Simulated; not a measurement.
A structure of Ru 3C slid on a slip plane (in a parent form that need not be the stable one) off equilibrium:

```xyz
9
Lattice="2.6953 0.0000 0.0000 -1.3477 2.3342 0.0000 0.2695 0.0000 19.8066" Properties=species:S:1:pos:R:3 pbc="T T T"
Ru     0.0000     0.0000     0.0000
Ru     0.0000     1.5562     2.2007
Ru     0.0000     3.1123     4.4015
Ru     0.0000     0.0000     6.6022
Ru     0.0000     1.5562     8.8029
Ru     0.0000     3.1123    11.0037
Ru     0.0000     0.0000    13.2044
Ru     0.0000     1.5562    15.4052
Ru     0.0000     3.1123    17.6059
```

Calculation: PBE (plane waves to 420 eV, PAW). Scalar-relativistic, without spin–orbit coupling; the runs are not spin-polarised. Its k-point mesh 27×27×5, Fermi–Dirac width 0.1 eV.

**Question.** What forces act on the atoms (eV/Å, in the order given)?

**Answer.** 
```
atom      Fx      Fy      Fz
----  ------  ------  ------
Ru1   -0.446  -0.095   0.249
Ru2   -0.139   0.004  -0.040
Ru3    0.026  -0.004   0.003
Ru4    0.003   0.001   0.003
Ru5    0.000   0.000   0.000
Ru6   -0.003  -0.001  -0.003
Ru7   -0.026   0.004  -0.003
Ru8    0.139  -0.004   0.040
Ru9    0.446   0.095  -0.249
```
